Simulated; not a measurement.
# Element substitutions in Sb

The parent structure is Sb in the A7 type structure (space group R-3m, No. 166; a = 4.3279 Å, c = 11.3443 Å (hexagonal axes)).

Each row replaces one element on all its sites; cell and atoms are relaxed.

The values are results of r2SCAN+rVV10 (PAW, spin-orbit coupling left out), not measurements.

| case | shortest interatomic distance | space group | density |
|---|---|---|---|
| base | 2.920 Å | R-3m (No. 166) | 6.59 g/cm³ |
| Sb → In | 3.021 Å | Pm-3m (No. 221) | 6.91 g/cm³ |
| Sb → B | 1.735 Å | R-3m (No. 166) | ___ |
| Sb → Rh | 2.503 Å | Pm-3m (No. 221) | 10.90 g/cm³ |
| Sb → P | ___ | R-3m (No. 166) | 3.26 g/cm³ |

**Question.** Complete the table.

**Answer.** 
- Sb → B, density: 2.24 g/cm³
- Sb → P, shortest interatomic distance: 2.301 Å

Swap products start from the parent's structure and symmetry; they can be hypothetical, and stability was not tested. Run without spin polarisation: Rh.
